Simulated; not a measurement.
## Band offsets of AlAs against GaAs

Offsets in eV, AlAs less GaAs, by the potential line-up in superlattices of n layers of GaAs and m of AlAs; unequal periods and cells without a usable line-up are left out; lattices are PBE's; HSE06 edges stand on the PBE line-up; where a layer carries a field, the mean of both interfaces. Materials are held in the type named, stable or not.

Levels used, each named beside its values: PBE (plane waves to 420 eV, PAW); HSE06 (plane waves to 420 eV, PAW). Geometries and values that name no level are of the first. No spin–orbit coupling; PBE gaps are too small against experiment. HSE06 ran on meshes of its own (6×6×3, 5×3×3, 3×3×5); its edges and gaps are taken over the mesh and over extra points off it, mostly where PBE has its edges.

```
type and plane        in-plane lattice  n/m  interfaces  ΔEv PBE  ΔEc PBE  ΔEv HSE06  ΔEc HSE06
--------------------  ----------------  ---  ----------  -------  -------  ---------  ---------
(1) wurtzite (0001)          GaAs -1 %  6/6       plain    -0.44        –      -0.48      +0.75
(2) wurtzite (0001)          GaAs -2 %  6/6       plain    -0.45        –      -0.49        ___
(3) wurtzite (0001)          GaAs -3 %  6/6       plain    -0.45        –      -0.50      +0.49
(4) wurtzite (0001)               GaAs  6/6       plain    -0.43        –      -0.47      +0.91
(5) wurtzite (10-10)              GaAs  4/4       plain    -0.42        –      -0.46      +0.85
(6) wurtzite (11-20)              GaAs  7/7       plain    -0.42        –      -0.46      +0.86
```

### Question
Some entries are withheld; supply them.

### Answer

- (2) wurtzite (0001), ΔEc HSE06: +0.61
